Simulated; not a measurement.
The parent structure is BaTiO3 (space group Amm2, No. 38; a = 3.950 Å, b = 5.657 Å, c = 5.678 Å).

Computed with plane-wave PAW DFT at the PBEsol level (unnamed code 420 eV), no spin-orbit coupling.

For the base:

| Property | Result |
|---|---|
| Gap between the host's bands | 2.15 eV |

It is then changed as follows: electron doping at 5.0×10^21 cm⁻³ (0.317 per cell), with a uniform compensating background at fixed cell and a 300 K Fermi–Dirac width.

Question: Estimate the effect on the Fermi level from band edge, largest internal atomic displacement, gap character and gap between the host's bands.

Answer: The Fermi level relative to the doped band's edge (positive inside the band; to 0.05 eV) comes out as +0.40 eV; the largest internal atomic displacement is 0.116 Å; the gap character amounts to indirect, E₀ → Γ; the gap between the host's bands hardly moves (2.15 eV against 2.14 eV).

Charged cell with a jellium background: band edges are those of the host's band count, energies are not comparable with the neutral cell, and many-body gap narrowing is missing. Stability against distortions was not tested. The final runs are not spin-polarised. This is not the structure that BaTiO3 has at room temperature and ambient pressure. k-point labels follow each cell's own Brillouin zone.
